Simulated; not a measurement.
**Response to strain in Al**

Base system: Al in the fcc (Cu type) structure (space group Fm-3m, No. 225; a = 4.041 Å; relaxed with 0.1 eV smearing). Axes: x, y, z lie along the cube axes.

Strains are applied to the cell and any free atomic positions relax; under biaxial strain the out-of-plane vector relaxes too.

Calculations: PBE, spin-orbit coupling left out.

Notes on the quantities. pressure: mean of the normal stresses, compression positive.

| variant | ratio −ε⊥/ε∥ | shortest interatomic distance | pressure |
|---|---|---|---|
| base | – | 2.858 Å | 0.0 GPa |
| biaxial strain −2.50 %, plane normal [111], relaxed out of plane | 0.96 | 2.786 Å | 2.5 GPa |
| biaxial strain −2.08 %, plane normal [111], relaxed out of plane | 0.98 | 2.798 Å | 2.0 GPa |
| biaxial strain −0.83 %, plane normal [111], relaxed out of plane | 1.03 | 2.834 Å | 0.7 GPa |
| biaxial strain −0.42 %, plane normal [111], relaxed out of plane | – | 2.846 Å | 0.3 GPa |
| biaxial strain +0.42 %, plane normal [111], relaxed out of plane | – | 2.853 Å | -0.3 GPa |
| biaxial strain +0.83 %, plane normal [111], relaxed out of plane | 1.02 | 2.849 Å | -0.6 GPa |
| biaxial strain +1.25 %, plane normal [111], relaxed out of plane | 1.01 | 2.846 Å | -0.9 GPa |
| biaxial strain +2.08 %, plane normal [111], relaxed out of plane | 0.96 | 2.840 Å | -1.4 GPa |
| biaxial strain +2.50 %, plane normal [111], relaxed out of plane | ? | ? | ? |

Problem. What belongs in the blanks?

Solution. 
- biaxial strain +2.50 %, plane normal [111], relaxed out of plane, ratio −ε⊥/ε∥: 0.93
- biaxial strain +2.50 %, plane normal [111], relaxed out of plane, shortest interatomic distance: 2.838 Å
- biaxial strain +2.50 %, plane normal [111], relaxed out of plane, pressure: -1.7 GPa

No phonon test of stability was made.
